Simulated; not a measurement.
Ta vacancy + Ti on the Ta site (V_Ta+Ti_Ta) in bcc Ta

These are PBE, PAW (plane waves to 420 eV) values and carry that method's errors. Details: 54-site cell; 4×4×4 shifted k-points; start: the Ta site; Ta 2.87 Å away; no spin–orbit coupling; no Hubbard U; energies good to tenths of an eV; the relaxation kept the symmetry of the starting site; relaxed from one start, so a lower configuration may exist.

Neighbours after relaxation, in Å: of the emptied site: Ti 2.54; of the Ti atom: Ta 2.84, Ta 2.84, Ta 2.84.

Formation energies E_f are those of the neutral cell. Chemical conditions: host crystal and elements as references (Δμ(Ta) = 0.00 eV, Δμ(Ti) = 0.00 eV; Ti taken from its element, since no compound that bounds it was computed at this level; only phases computed here count, gases as isolated molecules at 0 K). Reference phases: Ta: bcc Ta, Ti: hcp Ti.

The name describes the start; the neighbours show where the atoms ended.

```
charge         moment (μB)  point group  largest move off a lattice site (Å)  E_f, host crystal and elements as references (eV)
------  ------------------  -----------  -----------------------------------  -------------------------------------------------
0       not spin-polarised          C3v                                 0.33                                               2.97
```

Point groups are those of the whole cell at tolerances of 0.03 and 0.1 Å ("near" where only the looser one holds); none is given for unsettled states.

All states together cost around 80 core-minutes (rough).
